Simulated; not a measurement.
ZnS, response to strain

Take ZnS in the wurtzite structure (space group P6_3mc, No. 186) as the base.

```
ZnS
1.0
    3.84528     0.00000     0.00000
   -1.92264     3.33011     0.00000
    0.00000     0.00000     6.30521
Zn S
2 2
Direct
  0.33333   0.66667   0.00023
  0.66667   0.33333   0.50023
  0.33333   0.66667   0.37477
  0.66667   0.33333   0.87477
```

Cartesian axes are those of the cell as printed.

Strains are applied to the cell and any free atomic positions relax.

Method: PBE (PAW; 420 eV plane waves; no SOC).

Candidates:
(a) uniaxial strain ε_xx = +1.20 %
(b) uniaxial strain ε_xx = +0.60 %
(c) uniaxial strain ε_xx = +2.40 %
(d) uniaxial strain ε_xx = +1.80 %

Notes on the quantities. energy relative to the base: free energy F.

Task: Order them by energy relative to the base, highest first.

Result: (c) uniaxial strain ε_xx = +2.40 % (+4.1 meV/atom), (d) uniaxial strain ε_xx = +1.80 % (+2.3 meV/atom), (a) uniaxial strain ε_xx = +1.20 % (+1.0 meV/atom), (b) uniaxial strain ε_xx = +0.60 % (+0.3 meV/atom)

Whether these cells are dynamically stable was not tested.
